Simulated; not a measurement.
Consider HfSi2 (space group Cmcm, No. 63; a = 3.683 Å, b = 14.598 Å, c = 3.658 Å). Axes: x, y, z lie along a, b, c of the conventional cell.

Structures relaxed with DFT with PBE, PAW potentials and a 420 eV plane-wave cutoff, scalar-relativistic without spin-orbit coupling.

Base:

Simulated powder pattern, Cu Kα, λ = 1.54184 Å (kinematic, ideal powder, no thermal factors, no anomalous dispersion; the 8 strongest lines at most, above 2 %, up to 2θ = 90°):

| 2θ (°) | I/Imax (%) | hkl |
|---|---|---|
| 24.39 | 27 | (040) |
| 24.94 | 43 | (110) |
| 27.27 | 66 | (021) |
| 35.12 | 24 | (111) |
| 39.35 | 100 | (131) |
| 39.38 | 32 | (150) |
| 44.73 | 19 | (061) |
| 57.43 | 18 | (221) |

After one change:

Simulated powder pattern, Cu Kα, λ = 1.54184 Å (kinematic, ideal powder, no thermal factors, no anomalous dispersion; the 8 strongest lines at most, above 2 %, up to 2θ = 90°):

```csv
2θ (°),I/Imax (%)
24.62,26
25.17,43
27.20,66
35.19,24
39.48,100
39.76,31
44.95,18
57.83,18
```

Problem. Which change produced these results?
A) biaxial strain +2.34 %, plane normal [001], relaxed out of plane
B) biaxial strain −1.43 %, plane normal [001], relaxed out of plane
C) biaxial strain −0.91 %, plane normal [001], relaxed out of plane
D) biaxial strain −1.24 %, plane normal [001], relaxed out of plane

Solution. C, biaxial strain −0.91 %, plane normal [001], relaxed out of plane. Its volume per atom is 16.18 Å³ against 16.39 Å³, and its space group is Cmcm (No. 63).

Whether these cells are dynamically stable was not tested. All final runs are without spin polarisation.
